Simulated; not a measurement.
We consider GaSe (P6₃mc, No. 186), described by PBE-D3(BJ) (plane waves, PAW).

Settings: plane-wave cutoff 500 eV, 12×12×1 k mesh (along the axes of the cell as run), Fermi–Dirac smearing 0.05 eV, scalar-relativistic PAW data made under PBE.

Computed at the level's own relaxed cell.

Q: Estimate the equilibrium volume per atom, lattice constant a and lattice parameter c that the calculation returns.

A: 
* **equilibrium volume per atom**: 24.50 Å³/atom
* **lattice constant a**: 3.771 Å
* **lattice parameter c**: 31.833 Å

Computed values are for the static lattice.

The result took very roughly 30 core-minutes.
